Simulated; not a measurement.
Consider an 8-atom supercell of Ag in the fcc (Cu type) structure (space group Fm-3m, No. 225; a = 4.0548 Å) at its relaxed geometry.

All numbers come from plane-wave PAW DFT at the PBEsol level (unnamed code 420 eV), no spin-orbit coupling, earlier PAW set.

Before the change:

The pressure is -0.1 GPa (compression positive).

Perturbation: one Ag atom is replaced by Zn, atoms relaxed at fixed cell, starting from a slightly rattled geometry.

Q: Predict the new pressure.

A: The pressure falls by 2.0 GPa (-0.1 GPa → -2.1 GPa).

In this cell each nearest neighbour of Zn lies midway between two Zn atoms, so symmetry holds the Zn–Ag distance at 2.87 Å and the neighbours cannot relax inwards. The cell is small, so the values are those of an ordered compound at a high defect concentration; dilute-limit values will differ. The defect cell is not spin-polarised.
